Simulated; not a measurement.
# TiC: strain along the normal

TiC (rock salt, Fm-3m, 10.170 Å³/atom at rest) under an equal strain ε in the (001) plane with the normal axis free, as in a coherent film. PBE in a plane-wave DFT program (PAW, default set), 420 eV, 23×23×23 Γ-centred mesh, Fermi-Dirac smearing 0.10 eV; ions are relaxed within the symmetry of each cell.

Here s stands for strain and y for normal strain.

| strain (%) | normal strain (%) |
|---|---|
| -3.00 | ? |
| -1.50 | 0.74 |
| -1.00 | 0.49 |
| -0.50 | 0.24 |
| 0.00 | 0.00 |
| 0.50 | -0.23 |
| 1.00 | -0.46 |
| 1.50 | -0.69 |

Taking a straight line for y over the 7 complete rows: Means: s 0, y 0.013. About the means, the sum of products is -3.3300 and the sum of squares of s is 7.0000; the slope is their ratio. Least squares gives y = 0.013 - 0.4757·s. Residuals (row less fit): 0.013, 0.001, -0.011, -0.013, -0.005, 0.003, 0.011; standard error 0.011 (degrees of freedom: 5). The slope, -0.48 ± 0.00, is the elastic response of the normal axis, −2C12/C11 for this plane.

Predict the withheld y at s = -3.00 from the fit, and compare with the calculation.

y = 0.013 - 0.4757 × (-3.0) = 1.440%. The calculation gives 1.52%, 0.080% above the prediction (3.6 % of the range of y in the table). The row lies outside the fitted rows, so this is an extrapolation. From the scatter of the fitted rows alone, a prediction at this place has a standard error of 0.017%, so the miss is 4.7 times that.

One order more, fitted to all 13 runs of the series, follows each within 0.01, so the miss is the next term of a smooth law. In a metal these values are sensitive to mesh and smearing; energies are taken to zero smearing, stresses follow the free energy. Rows are the converged runs of the series near zero and its far end; series whose fitted rows scatter by over a few per cent of the range, as at a crossing or softening among them, aren't shown in this form. Most that stay on the fit to the last digits aren't either.
